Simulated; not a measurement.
Ir, response to strain

The reference is Ir in the fcc (Cu type) structure (space group Fm-3m, No. 225; relaxed with 0.1 eV smearing).

```xyz
1
Lattice="0.0000 1.9225 1.9225 1.9225 0.0000 1.9225 1.9225 1.9225 0.0000" Properties=species:S:1:pos:R:3 pbc="T T T"
Ir     0.0000     0.0000     0.0000
```

Cartesian axes are those of the cell as printed.

Strains are applied to the cell and any free atomic positions relax.

Computed with Kohn–Sham DFT with the r2SCAN functional, run with PAW and 500 eV plane waves, no spin-orbit coupling.

Candidates:
(a) tensor shear ε_xy = +1.43 %
(b) tensor shear ε_xy = +0.86 %
(c) tensor shear ε_xy = +1.14 %

Notes on the quantities. energy relative to the base: free energy F.

Question: Order them by energy relative to the base, lowest first.

Answer: (b) tensor shear ε_xy = +0.86 % (+3.6 meV/atom), (c) tensor shear ε_xy = +1.14 % (+6.4 meV/atom), (a) tensor shear ε_xy = +1.43 % (+10 meV/atom)

Stability against distortions was not tested. All final runs are without spin polarisation.
